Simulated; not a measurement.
SrWO₄ (I4₁/a, No. 88; structure not from a measured cell): properties by level of theory

| level (code) | lattice parameter a (Å) | lattice parameter c (Å) | enthalpy of formation (eV/atom) |
|---|---|---|---|
| LDA | 5.339 | 11.577 | -2.961 |
| PBEsol | 5.405 | 11.835 | -2.713 |
| r²SCAN | 5.431 | 11.932 | -2.891 |
| r²SCAN-D4 | 5.424 | 11.894 | -2.920 |
| r²SCAN+rVV10 | 5.404 | 11.839 | -2.924 |

Caveats: the relaxation could not lower the start's symmetry, so the cell can be a saddle point above a distorted one (LDA, PBEsol, r²SCAN, r²SCAN-D4, r²SCAN+rVV10). In the r²SCAN-D4 cell an interatomic distance lies near a switch of the dispersion term, which can shift that level's lattice parameters. The program's density-functional and Hartree–Fock values are scalar-relativistic unless marked +SOC, with PAW data made under PBE.

The computed numbers hold no vibrational or temperature effects.

The program is a code for electronic structure.
